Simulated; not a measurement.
## Ti$_{2}$N in the anti-rutile structure (space group P4_2/mnm, No. 136)

```yaml
crystal:
  lattice:
    - [4.90217, 0.00000, 0.00000]
    - [0.00000, 4.90217, 0.00000]
    - [0.00000, 0.00000, 3.00343]
  atoms:
    - { symbol: Ti, position: [0.79696, 0.20304, 0.50000] }
    - { symbol: Ti, position: [0.20304, 0.79696, 0.50000] }
    - { symbol: Ti, position: [0.29696, 0.29696, 0.00000] }
    - { symbol: Ti, position: [0.70304, 0.70304, 0.00000] }
    - { symbol: N, position: [0.50000, 0.50000, 0.50000] }
    - { symbol: N, position: [0.00000, 0.00000, 0.00000] }
```

Calculations: unnamed code, PBEsol, PAW, cutoff 420 eV, no spin-orbit coupling. Γ-centred 10×10×15 mesh, Fermi–Dirac width 0.05 eV.

Volume per atom: 12.03 Å³
Density: 5.05 g/cm³
Band gap: zero
Total energy: -1776.893 eV/atom (σ→0; compares only within this code and set-up)

No phonon test of stability was made. All final runs are without spin polarisation.
